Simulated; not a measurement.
NiAs-type CoSb was calculated with PBE (plane waves, PAW).

Settings: plane-wave cutoff 520 eV, 18×18×12 k mesh (along the axes of the cell as run), Fermi–Dirac smearing 0.05 eV, no spin polarisation, scalar-relativistic PAW data made under PBE.

Shape and atoms are relaxed at each volume.

Pressure at four volumes; x = ln(V/16.935 Å³). One pressure is withheld.

| V (Å³/atom) | x | P (GPa) |
|---|---|---|
| 16.257 | -0.0409 | 5.99 |
| 16.935 | 0.0000 | 0.00 |
| 17.273 | 0.0198 | -2.51 |
| 17.612 | 0.0392 | ? |

### Question
Pass a parabola P(x) through the three rows shown, estimate the bulk modulus and its pressure derivative near zero pressure, and predict the withheld pressure.

### Answer
Slopes between the rows: (0.00 − (5.99))/(0.0000 − (-0.0409)) = -146.45 and (-2.51 − (0.00))/(0.0198 − (0.0000)) = -126.77 GPa. Their difference over the span 0.0607 is c = 19.68/0.0607 = 324.2 GPa, so P(x) = 5.99 + (-146.45)(x − (-0.0409)) + 324.2 (x − (-0.0409))(x − (0.0000)). At the middle row B = −dP/dx = −[-146.45 + 324.2 × 0.0409] = 133.2 GPa, and B′ = dB/dP = 2c/B = 4.9. At x = 0.0392 the parabola gives -4.72 GPa; the run gives -4.74 GPa. The Birch–Murnaghan fit to the energies at all volumes has B0 = 133 GPa and B′ = 4.9.

Note: the bulk modulus comes from volumes at which shape and atoms were relaxed.

Spin–orbit coupling is not included.

The program is an electronic-structure code.
